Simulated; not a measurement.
Start of a relaxation of a bare Re wire along [0001], 10 atoms a period:

```xyz
10
Lattice="17.0000 0.0000 0.0000 0.0000 16.0000 0.0000 0.0000 0.0000 4.4800" Properties=species:S:1:pos:R:3 pbc="T T T"
Re     5.7300     8.0000     0.0000
Re     7.1150     5.6011     0.0000
Re     7.1150     7.2004     2.2400
Re     7.1150    10.3989     0.0000
Re     8.5000     8.0000     0.0000
Re     8.5000     9.5993     2.2400
Re     9.8850     5.6011     0.0000
Re     9.8850     7.2004     2.2400
Re     9.8850    10.3989     0.0000
Re    11.2700     8.0000     0.0000
```

The numbers are results of PBE (plane waves to 420 eV, PAW), not measurements. Mesh 1×1×14. No spin polarisation, so a magnetic state wasn't tested. One-dimensional cell, images about 11 Å apart. An idealised model, cut from the bulk lattice. Values not marked SOC lack spin–orbit coupling. Fermi–Dirac width 0.05 eV. Atoms and the period relax within the mirror symmetry of the start, which keeps every atom in its plane across the wire. Distortions that break this symmetry or need a longer period weren't tested.

**Question.** What does it relax into, and how much energy is released?

**Answer.** The free energy falls by 5.578 eV a period.

```xyz
10
Lattice="17.0000 0.0000 0.0000 0.0000 16.0000 0.0000 0.0000 0.0000 3.8817" Properties=species:S:1:pos:R:3 pbc="T T T"
Re     5.7831     8.2330     0.0000
Re     7.3437     5.5307     0.0000
Re     6.9735     7.1189     1.9408
Re     6.9396    10.2359     0.0000
Re     8.5000     8.0001     0.0000
Re     8.5000     9.7630     1.9408
Re     9.6563     5.5307     0.0000
Re    10.0265     7.1189     1.9408
Re    10.0604    10.2359     0.0000
Re    11.2169     8.2330     0.0000
```
